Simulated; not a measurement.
**Smallest direct gap on the k points sampled of ScSnCN (model structure, started from the AlSiCN type, P3m1, No. 156, 4 atoms in the cell) at several levels of theory**

No measured value is used here.

```tsv
level (code)	value (eV)	cell (Å³/atom)
LDA	2.06	14.56
PBE+SOC	1.94	14.96
PBEsol+SOC	1.91	14.96
r²SCAN+SOC	2.23	14.96
dielectric-dependent PBEsol hybrid	2.66	14.96
HSE06	2.85	14.96
PBE0	3.51	14.96
```

Computed values are for a static lattice. Levels without +SOC have no spin–orbit coupling; where heavier elements are present it shifts gaps, mostly down, and can invert bands.  The dielectric-dependent PBEsol hybrid took an exact-exchange fraction of 0.120 (1/ε∞ as computed). Values are at the PBEsol cell; LDA at the level's own relaxed cell. Cutoffs and k meshes differ between the levels. The program's density-functional and Hartree–Fock values are scalar-relativistic unless marked +SOC, with PAW data made under PBE.

A model structure was made by putting elements into a prototype or built by hand; it is no filed structure, need not be a known phase, and can be a saddle point held by its symmetry.

The program is a quantum-chemistry and plane-wave code.
